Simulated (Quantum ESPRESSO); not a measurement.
## Short convergence ladders for Li2HfO3 (Cm, 6 atoms in the cell)

```xyz
6
Lattice="4.8062 -2.0901 0.0000 4.8062 2.0901 0.0000 -0.0690 0.0000 3.1976" Properties=species:S:1:pos:R:3 pbc="T T T"
Li     6.2774     0.0000     1.6718
Li     3.2660     0.0000     1.5758
Hf     0.0000     0.0000     0.0000
O      8.2305     0.0000     1.5690
O      1.3129     0.0000     1.6286
O      4.8062     0.0000     0.0000
```

Base method: PBEsol, GBRV 1.5 ultrasoft (PBESOL) pseudopotentials (plane waves; Quantum ESPRESSO).

Base settings: ecutwfc = 40 Ry; ecutrho = 320 Ry; occupations = smearing; smearing = fd; degauss = 0.00147 Ry; potentials = {Li: li_pbesol_v1.4.uspp.F.UPF, Hf: hf_pbesol_v1.uspp.F.UPF, O: o_pbesol_v1.2.uspp.F.UPF}; K_POINTS = automatic 3 3 3 0 0 0; conv_thr = 1e-09 Ry; mixing_beta = 0.4.

The count of work is k-points × plane waves × bands × iterations; it is no time. 

**The cutoff for other potential files**

Level: DFT, PBEsol, plane waves, PSlibrary PAW (PBE) pseudopotentials.

In this ladder: pseudopotentials = {Li: Li.pbe-s-kjpaw_psl.1.0.0.UPF, Hf: Hf.pbe-spn-kjpaw_psl.1.0.0.UPF, O: O.pbe-n-kjpaw_psl.0.1.UPF}; input_dft = pbesol. Moved along: ecutrho.

The second cell is the first with its lattice scaled by 0.98.

The mesh stays at the base's, so the ladder's end is converged at best in this setting alone.

Only quantities that move along the ladder and can be compared are tabulated; the gap is left out on so coarse a mesh.

```csv
ecutwfc,free energy less the last step's (meV/atom),energy of the compressed cell less the first (meV/atom),pressure (GPa),largest difference of a force vector from the last step's (eV/Å),count of work / last
52 Ry,30.57,-6.40,-7.42,0.014,0.11
63 Ry,16.45,-6.97,-6.97,0.006,0.13
80 Ry,6.68,-7.24,-6.80,0.000,0.21
98 Ry,2.68,-7.29,-6.64,0.000,0.28
115 Ry,1.46,-7.30,-6.57,0.000,0.35
138 Ry,0.86,-7.30,-6.55,0.000,0.46
172 Ry,0.29,-7.31,-6.54,0.000,0.65
230 Ry,0.00,-7.31,-6.53,0.000,1.0
```

Coarsest ecutwfc that holds the forces within 0.01 eV/Å of the last step, with all finer ones: 63 Ry, at 0.13 of the last step's count of work; the step before is off by 0.014 eV/Å.

Coarsest ecutwfc that holds the pressure within 0.2 GPa of the last step, with all finer ones: 98 Ry, at 0.28 of the last step's count of work; the step before is off by 0.27 GPa.

Coarsest ecutwfc that holds the free energy within 1 meV/atom of the last step, with all finer ones: 138 Ry; the step before is off by 1.5 meV/atom.

The energy difference between the two cells stays within 1 meV/atom of the last step's from 52 Ry on, the total only from 138 Ry on: much of the error is common to both cells and cancels.

**The density cutoff**

The second cell is the first with its lattice scaled by 0.98.

The mesh stays at the base's, so the ladder's end is converged at best in this setting alone.

Only quantities that move along the ladder and can be compared are tabulated; the gap is left out on so coarse a mesh.

| ecutrho | free energy less the last step's (meV/atom) | energy of the compressed cell less the first (meV/atom) | pressure (GPa) | largest difference of a force vector from the last step's (eV/Å) |
|---|---|---|---|---|
| 80 Ry | -128.69 | 20.93 | 13.15 | 0.157 |
| 120 Ry | -0.85 | 9.54 | -2.88 | 0.006 |
| 160 Ry | 0.35 | 9.59 | -2.99 | 0.001 |
| 200 Ry | -0.87 | 9.69 | -3.04 | 0.001 |
| 240 Ry | -0.57 | 9.59 | -2.90 | 0.001 |
| 320 Ry | -0.54 | 9.63 | -2.99 | 0.001 |
| 400 Ry | 0.00 | 9.59 | -3.02 | 0.000 |
| 480 Ry | -0.09 | 9.59 | -2.98 | 0.000 |
| 640 Ry | 0.00 | 9.58 | -2.99 | 0.000 |

Coarsest ecutrho that holds the pressure within 1 GPa of the last step, with all finer ones: 120 Ry; the step before is off by 16 GPa.

Coarsest ecutrho that holds the forces within 0.02 eV/Å of the last step, with all finer ones: 120 Ry; the step before is off by 0.16 eV/Å.

Coarsest ecutrho that holds the free energy within 0.5 meV/atom of the last step, with all finer ones: 400 Ry; the step before is off by 0.54 meV/atom.

On the base run: the starting cell comes from a database of computed structures (which also holds hypothetical and non-ambient phases and stackings), without a prior relaxation at this level. Its lattice was rescaled by up to half a per cent. One atom was moved a little off its site on purpose.
